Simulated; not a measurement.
(MgS)4/(ZnS)5 zinc blende (111) superlattice on MgS (MgS held in this type, which need not be the stable form), space group P3m1.

```xyz
18
Lattice="4.0292 0.0000 0.0000 -2.0146 3.4894 0.0000 0.0000 0.0000 28.4544" Properties=species:S:1:pos:R:3 pbc="T T T"
Mg     0.0000     0.0000     0.0266
S      0.0000     0.0000     2.4926
Mg     0.0000     2.3262     3.3175
S      0.0000     2.3262     5.7812
Mg     2.0146     1.1631     6.6053
S      2.0146     1.1631     9.0698
Mg     0.0000     0.0000     9.8904
S      0.0000     0.0000    12.3599
Zn     0.0000     2.3262    13.0708
S      0.0000     2.3262    15.4301
Zn     2.0146     1.1631    16.1285
S      2.0146     1.1631    18.4912
Zn     0.0000     0.0000    19.1910
S      0.0000     0.0000    21.5535
Zn     0.0000     2.3262    22.2533
S      0.0000     2.3262    24.6155
Zn     2.0146     1.1631    25.3213
S      2.0146     1.1631    27.6812
```

Level of theory: PBE (plane waves to 420 eV, PAW). No spin–orbit coupling; PBE gaps are too small against experiment. Its k-point mesh 9×9×1, Fermi–Dirac width 0.01 eV.

### Question
List the levels next to the gap at Γ of this cell's own (folded) zone, from the top of the valence band (the table ends after a fixed count of bands, which can cut a degenerate set).

### Answer
```json
[
 {"band": "v4", "E − E_v (eV)": "-0.230"},
 {"band": "v3", "E − E_v (eV)": "-0.067"},
 {"band": "v2", "E − E_v (eV)": "-0.067"},
 {"band": "v1", "E − E_v (eV)": "0.000"},
 {"band": "c1", "E − E_v (eV)": "1.956"},
 {"band": "c2", "E − E_v (eV)": "2.487"},
 {"band": "c3", "E − E_v (eV)": "2.735"},
 {"band": "c4", "E − E_v (eV)": "2.836"}
]
```
